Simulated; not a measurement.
```xyz
12
Lattice="2.7545 0.0000 0.0000 -1.3773 2.3855 0.0000 0.0000 0.0000 26.1545" Properties=species:S:1:pos:R:3 pbc="T T T"
Os     0.0000     0.0000     0.0000
Os     0.0000     1.5903     2.2104
Os     0.0000     0.0000     4.3543
Os     0.0000     1.5903     6.5386
Os     0.0000     0.0000     8.7229
Os     0.0000     1.5903    10.8668
Os     0.0000     0.0000    13.0772
Os     0.0000     3.1806    15.2876
Os     0.0000     0.0000    17.4315
Os     0.0000     3.1806    19.6158
Os     0.0000     0.0000    21.8002
Os     0.0000     3.1806    23.9440
```

Level of theory: PBE (plane waves to 420 eV, PAW). Spin–orbit coupling is left out. Its k-point mesh 27×27×4, Fermi–Dirac width 0.1 eV.

**Question.** This stack holds a planar fault. Which, and at what energy?

**Answer.** 2 × I1 fault in 2H of Os, layers chhhhhchhhhh; about 390 mJ/m² each.
